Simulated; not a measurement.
For TaAlB (model structure, started from the MoAlB type, Cmcm, No. 63, 6 atoms in the cell), PBE (plane waves, PAW) gives:

```
Property                Value
---------------  ------------
bulk modulus          190 GPa
cohesive energy  6.44 eV/atom
```

**Question.** What does r²SCAN (PAW) give for the same quantities?

**Answer.** 
- bulk modulus: 205 GPa (rises by 7.9 %)
- cohesive energy: 6.46 eV/atom (stays essentially unchanged)

Changes are worked out from the printed values.

Unless a cell is named, each level is at its own relaxed cell (PBE 12.63, r²SCAN 12.44 Å³/atom).

Levels without +SOC leave out spin–orbit coupling, which shifts energies and cells of such heavy elements.

Caveats: the bulk modulus is −V dP/dV from two relaxed cells at ±2 % in volume (PBE, r²SCAN). The program's density-functional and Hartree–Fock values are scalar-relativistic unless marked +SOC, with PAW data made under PBE.

A model structure was made by putting elements into a prototype or built by hand; it is no filed structure, need not be a known phase, and can be a saddle point held by its symmetry.
